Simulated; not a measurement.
Strongest site found for O on several surfaces, against ½ O2(g).

Level of theory: PBE (plane waves to 420 eV, PAW).

Counted are starts at which the adsorbate stayed whole and on top. Thin slabs; no dispersion, zero-point or thermal terms; negative values mean binding.

```
surface, area an adsorbate                  bonded to  E_ads (eV)  shortest bond to the host (Å)
------------------------------------------  ---------  ----------  -----------------------------
hcp Ti (0001), 30 Å²                             3 Ti       -5.87                           1.93
hcp Ti (0001), 7 Å²                              3 Ti           ?                           1.91
hcp Co, ferromagnetic (0001), 22 Å²              3 Co           ?                           1.85
monolayer 1H MoS2 basal plane, 79 Å²                S       -0.48                           1.49
bcc Ta (110), 8 Å²                               3 Ta           ?                           2.06
hcp Co, ferromagnetic (0001), 5 Å²               3 Co           ?                           1.78
fcc Ni, ferromagnetic (111), 5 Å²                3 Ni       -0.85                           1.81
fcc Al (111), 28 Å²                              3 Al           ?                           1.86
```

**Question.** Fill in the missing entries.

**Answer.** 
- hcp Ti (0001), 7 Å², E_ads (eV): -5.28
- hcp Co, ferromagnetic (0001), 22 Å², E_ads (eV): -2.60
- bcc Ta (110), 8 Å², E_ads (eV): -4.41
- hcp Co, ferromagnetic (0001), 5 Å², E_ads (eV): -1.61
- fcc Al (111), 28 Å², E_ads (eV): -4.27
